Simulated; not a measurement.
Consider a (0001) superlattice of 6 layers of GaN and 6 of Al0.125Ga0.875N (both in the wurtzite type), in-plane lattice that of AlN; the cell holds Ga45N48Al3 (the alloy is one fixed pattern in a 16-atom cell, repeated, and so ordered). Offsets are the edge of Al0.125Ga0.875N less that of GaN.

Levels used, each named beside its values: PBE (plane waves to 420 eV, PAW); HSE06 (plane waves to 420 eV, PAW). Geometries and values that name no level are of the first. Scalar-relativistic, without spin–orbit coupling; PBE gaps are too small against experiment. Its k-point mesh 5×5×1, Fermi–Dirac width 0.01 eV. HSE06 ran on meshes of its own (9×9×4, 3×3×3); its edges and gaps are taken over the mesh and over extra points off it, mostly where PBE has its edges.

Task: Predict its period, gap and band alignment.

Result: The period is 31.76 Å and the in-plane lattice vector is 6.260 Å. The strain of bulk GaN held on this lattice, in plane and along the normal is -2.73 %, then +1.25 %. The PBE gap of the superlattice over the mesh and listed points off it is 1.90 eV and the valence offset, Al0.125Ga0.875N less GaN (PBE) is -0.10 eV. The conduction offset, Al0.125Ga0.875N less GaN (PBE) is +0.17 eV and the alignment (PBE) is type I (straddling). The valence offset, Al0.125Ga0.875N less GaN (HSE06 edges on the PBE line-up) comes out as -0.10 eV and the conduction offset, Al0.125Ga0.875N less GaN (HSE06 edges on the PBE line-up) is +0.18 eV. The alignment (HSE06 edges on the PBE line-up) is type I (straddling).
